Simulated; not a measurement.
Base system: BaTiO3 in the cubic perovskite structure (space group Pm-3m, No. 221; a = 4.0192 Å).

All numbers come from PBE (plane waves to 420 eV, PAW, no spin-orbit coupling).

Before the change:

```
Item                                   Result
----------------------------  ---------------
Gap between the host's bands          1.78 eV
Gap character                 indirect, R → Γ
```

It is then changed as follows: 0.649 electrons added to each cell, a density of 1.0×10^22 cm⁻³, with a uniform compensating background at fixed cell and a 300 K Fermi–Dirac width.

Problem. What happens to the gap between the host's bands, Fermi level from band edge and gap character?

Solution. The gap between the host's bands increases by 0.81 eV (1.78 eV → 2.59 eV); the Fermi level relative to the doped band's edge (positive inside the band; to 0.05 eV) comes out as +0.60 eV; the gap character remains indirect, R → Γ.

Carriers are added with a uniform compensating background; total energy and stress of such cells depend on the potential's zero and are not compared; many-body gap narrowing is missing at this level. Stability against distortions was not tested. The final runs are not spin-polarised. Many cubic perovskites are stable only at high temperature; tilts and polar distortions were not tested. This is not the structure that BaTiO3 has at room temperature and ambient pressure.

The program is a quantum-chemistry and plane-wave code.
